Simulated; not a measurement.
Unnamed-code run on GeTe (R3m, 2 atoms in the cell): self-consistent single point.

Method of the run: PBE, PAW files (plane waves; the unnamed code).

The change in words: lattice scaled by 0.98. Reference geometry:
```
GeTe
1.0
    2.05428     1.18604     3.60839
   -2.05428     1.18604     3.60839
    0.00000    -2.37208     3.60839
Ge Te
1 1
Direct
  0.99223   0.99223   0.99223
  0.52878   0.52878   0.52878
```

Reference input (self-consistent single point, DFT, PBE, plane waves, PAW files): kpoints.mp_grid.grid = 10 10 10; hamiltonian.xc = pbe; hamiltonian.pseudopotentials = {kind: paw} (an earlier, softer set of the program's PAW files); scf.occupations.method = fixed. This run's input differs from it in these lines:

```diff
@@ -3,5 +3,5 @@
   lattice:
-    - [2.054281, 1.186039, 3.608390]
-    - [-2.054281, 1.186039, 3.608390]
-    - [0.000000, -2.372080, 3.608390]
+    - [2.013195, 1.162318, 3.536222]
+    - [-2.013195, 1.162318, 3.536222]
+    - [0.000000, -2.324638, 3.536222]
   atoms:
```

The program printed (abridged):

```
SCF iter   1: F=—  HF=-11275.055707 eV  |F-HF|=—  |Δ(HF+E_count)|=         —  Δρ=1.82e-2  dr2=1.42e-1  ethr=3.10e-3  ⟨swp⟩=4.7  Hψ=9515  notcnv=0  defer=212
all-band conjugate gradients solve this SCF's bands
preconditioner: auto → none
SCF iter   2: F=—  HF=-11275.046181 eV  |F-HF|=—  |Δ(HF+E_count)|=   9.53e-3  Δρ=8.47e-3  dr2=2.62e-2  ethr=4.72e-4  ⟨swp⟩=2.9  Hψ=3658  notcnv=0  defer=226
SCF iter   3: F=—  HF=-11275.048878 eV  |F-HF|=—  |Δ(HF+E_count)|=   2.70e-3  Δρ=3.43e-3  dr2=4.86e-3  ethr=8.72e-5  ⟨swp⟩=2.3  Hψ=3649  notcnv=0  defer=227
SCF iter   4: F=—  HF=-11275.048582 eV  |F-HF|=—  |Δ(HF+E_count)|=   2.96e-4  Δρ=4.48e-4  dr2=5.43e-5  ethr=1.62e-5  ⟨swp⟩=2.9  Hψ=3754  notcnv=0  defer=230
SCF iter   5: F=—  HF=-11275.048582 eV  |F-HF|=—  |Δ(HF+E_count)|=   3.07e-7  Δρ=1.54e-4  dr2=4.36e-6  ethr=1.81e-7  ⟨swp⟩=2.0  Hψ=3952  notcnv=0  defer=224
SCF iter   6: F=-11275.048583 eV  HF=-11275.048584 eV  |F-HF|=1.03e-7  |Δ(HF+E_count)|=   1.79e-6  Δρ=1.50e-5  dr2=9.73e-8  ethr=3.33e-10  ⟨swp⟩=8.8  Hψ=15683  notcnv=0
SCF 1 converged in 6 iterations: F = -11275.048583 eV  dr2 = 9.73e-8
Free energy (F): -11275.048583 eV
Internal energy: -11275.048583 eV  (E = F + TS)
E sigma→0 (E₀):  -11275.048583 eV
Fermi energy:    10.760820 eV
--- Forces (eV/Å), atoms counted from 1 ---
  atom   1  Ge     0.00000000    -0.00000007     0.75471396
  atom   2  Te     0.00000000     0.00000007    -0.75470393
--- Stress (GPa, compression-positive) ---
        9.162318      -0.000000       0.000000
        0.000000       9.162318       0.000000
        0.000000       0.000000       7.148848
  P = ⅓ Tr σ = 8.4912 GPa (84.912 kbar)
  The stress holds the Pulay correction. Without it, at fixed plane waves, as pw.x and ABINIT print it: P = 8.4588 GPa
```

The run converged in 6 iterations. Against the reference run the free energy rises by 60.7 meV/atom, the pressure goes from 4.26 to 8.49 GPa, the largest force goes from 0.453 to 0.755 eV/Å and the gap on the mesh goes from 0.472 to 0.322 eV.

The starting cell comes from a database of computed structures (which also holds hypothetical and non-ambient phases and stackings), without a prior relaxation at this level. Its lattice was rescaled by a random factor within 2.5 % of one. For this run, on top of that: lattice scaled by 0.98. Spin-orbit coupling is off. With a pressure of about 8 GPa the cell is away from its equilibrium volume at this level. The unnamed code's pressure includes its estimate of the finite-basis (Pulay) stress.

Keys are those of the unnamed code.
